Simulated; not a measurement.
The reference is Te (space group P3_121, No. 152; a = 4.317 Å, c = 5.955 Å; made of chains).

One thing is altered: every Te is replaced by Se; the structure is relaxed again.

Levels (PAW, earlier PAW set): PBEsol (420 eV, without spin-orbit coupling); HSE06+SOC (420 eV, with spin-orbit coupling).

The geometry is relaxed with PBEsol.

| Quantity | Value |
|---|---|
| PBEsol band gap of the relaxed Se crystal | 0.39 eV |

Q: Predict the band gap of this Se crystal from HSE06+SOC.

A: The band gap grows by 0.622 eV to 1.02 eV.

Single points use the geometry relaxed with PBEsol. HSE06 gaps are upper bounds (no full band path). Differences between runs with and without spin-orbit coupling are approximate. No phonon test of stability was made. No dispersion term is included in the PBEsol runs.
